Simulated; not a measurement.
**Pressure series in Ir**

Take Ir in the fcc (Cu type) structure (space group Fm-3m, No. 225; a = 3.845 Å) as the base.

Cell and atoms are relaxed at each pressure.

Computed with r2SCAN (plane waves to 500 eV, PAW, no SOC), earlier PAW set.

Notes on the quantities. enthalpy: H = E + PV relative to the base's energy.

```
case                   density  shortest interatomic distance       enthalpy
-----------------  -----------  -----------------------------  -------------
base               22.46 g/cm³                        2.719 Å              –
pressure −2 GPa    22.34 g/cm³                        2.724 Å  -0.18 eV/atom
pressure −1 GPa    22.40 g/cm³                        2.721 Å  -0.09 eV/atom
pressure 0.9 GPa   22.51 g/cm³                        2.717 Å  +0.08 eV/atom
pressure 2.1 GPa   22.58 g/cm³                        2.714 Å  +0.19 eV/atom
pressure 4.5 GPa   22.72 g/cm³                        2.708 Å  +0.40 eV/atom
pressure 9 GPa     22.97 g/cm³                        2.699 Å  +0.79 eV/atom
pressure 15 GPa    23.29 g/cm³                        2.686 Å  +1.31 eV/atom
pressure 22.5 GPa            ?                              ?  +1.94 eV/atom
pressure 30 GPa              ?                              ?  +2.57 eV/atom
```

Q: Complete the table.

A: 
- pressure 22.5 GPa, density: 23.66 g/cm³
- pressure 22.5 GPa, shortest interatomic distance: 2.672 Å
- pressure 30 GPa, density: 24.02 g/cm³
- pressure 30 GPa, shortest interatomic distance: 2.659 Å

Load acts through the strain it causes; cell and atoms are relaxed under it. Whether these cells are dynamically stable was not tested. No other phases were tried under pressure. The final runs are not spin-polarised.

The program is an electronic-structure code.
